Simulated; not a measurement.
## Computed energies of defects, surfaces and adsorbates: SiC (4H)

Plane-wave PAW calculations with the program, its PAW set soft_1, cutoff 420 eV, 500 eV for r2SCAN. The structures are at rest with PBE, within the held lattices; other levels are single points on them. Neutral cells; Fermi-Dirac smearing of at most 0.10 eV in the solids, energies taken to zero width. The lattices are those relaxed with PBE, so at other levels the solids can be strained, which adds to the spread. Larger cells are relaxed from a start prepared with the learned potential CHGNet, on a coarser mesh till forces fall under 0.03 eV/Å, which some starts already meet. A dispersion term (D3(BJ), or D4 for r2SCAN) was computed beside these levels and is taken off wherever the name lacks it. Space groups of crystals are read within 0.01 Å. Nuclei at rest; no vibrational terms. The structures are the rest points that the relaxations reached, not proven lowest. Spin-orbit coupling is left out. Spin states are those reached from the starting moments, not proven ground states. No correction for cell size. For some rows: mesh and cell size may move defect energies by 0.1 eV or more. For some rows: the value holds for the reservoirs listed; other chemical potentials shift it. For some rows a cell is symmetric and got no random move, so less symmetric positions weren't tried.

V_X is an empty X site, X_Y an X atom on a Y site, X_i an atom off the sites; brackets name the cell and the reservoirs that each value is measured against.

### Configurations in cells of SiC (4H) (eV)

Each row is the first configuration less the second in one cell.

```
system                                                                           PBE  r2SCAN
-----------------------------------------------------------------------------  -----  ------
SiC:H_i (H_i amid 3 Si and 6 C) less SiC:H_i (H_i amid 1 C); parallel moments  -0.46   -0.65
```

r2SCAN differs from PBE by -0.19.

### Defect reactions in SiC (4H) (eV)

Each row is products less reactants. The elements named after the product's brackets are reservoirs that balance the atoms, not products: where Si (diamond) is named, a Si atom is taken up from it; in the vanadium row, Mo is taken up and V given off.

```tsv
system	PBE	r2SCAN
[H_i + V_Si; V_Si amid 4 C; H_i amid 1 C; 0.9 Å apart] → [H_i]; Si (diamond); Si35HC36: parallel moments	-2.55	-2.46
[vanadium atom on a Si site] → [Mo_Si]; V (bcc); Mo (bcc); parallel moments; VSi99C100: parallel moments	1.62	1.70
[Mn_Si] → [Mn_i]; Si (diamond); parallel moments; MnSi35C36: parallel moments	3.16	3.57
[Mo_Si] → [Mo_i]; Si (diamond); MoSi35C36: parallel moments	4.46	4.91
[Al_Si] → [Al_i]; Si (diamond)	6.81	7.41
[Sn_Si] → [Si_i + Sn_i + V_Si; V_Si amid 4 C; Si_i amid 3 C and 3 Si and 1 Sn; Sn_i amid 3 C and 5 Si; 1.2 Å apart]; Si (diamond)	11.14	11.83
```

With PBE the lowest row is [H_i + V_Si; V_Si amid 4 C; H_i amid 1 C; 0.9 Å apart] → [H_i]; Si (diamond); Si35HC36: parallel moments (-2.55) and the highest [Sn_Si] → [Si_i + Sn_i + V_Si; V_Si amid 4 C; Si_i amid 3 C and 3 Si and 1 Sn; Sn_i amid 3 C and 5 Si; 1.2 Å apart]; Si (diamond) (11.14). r2SCAN differs from PBE by 0.39 on average (median 0.43, six rows), most for [Sn_Si] → [Si_i + Sn_i + V_Si; V_Si amid 4 C; Si_i amid 3 C and 3 Si and 1 Sn; Sn_i amid 3 C and 5 Si; 1.2 Å apart]; Si (diamond) (0.69), and keeps the order of all rows that lie clearly apart.

### Uncharged defects in SiC (4H) (eV)

Each row is a formation energy against the perfect crystal and the reservoirs in brackets; V_X is an empty X site, X_Y an X atom on a Y site, X_i an atom off the sites.

```csv
system,PBE,r2SCAN
Si_C (200 sites; Si (diamond)),3.44,3.43
```

r2SCAN differs from PBE by -0.01.
